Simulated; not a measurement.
The complex Ru vacancy + Ni on the Ru site in hcp Ru (the Ru site; Ru 2.72 Å away) and its isolated parts, neutral cells.

Method: PBE, PAW (plane waves to 420 eV). Cell and caveats: 48-site cell; 4×4×4 shifted k-points; no Hubbard U; finite-size errors of tenths of an eV; the relaxation kept the symmetry of the starting site; flagged in the runs: for some of the defects a host that isn't quite at rest in this cell.

```json
[
 {"defect": "Ru vacancy", "charge": "0", "E_f, elements as references (eV)": "2.78"},
 {"defect": "Ni on the Ru site", "charge": "0", "E_f, elements as references (eV)": "0.35"}
]
```

Task: Is the complex bound, and by how much?

Result: The complex has E_f = 3.02 eV: 2.78 + 0.35 − (3.02) = 0.11 eV, within the error of this cell, so no clear binding.
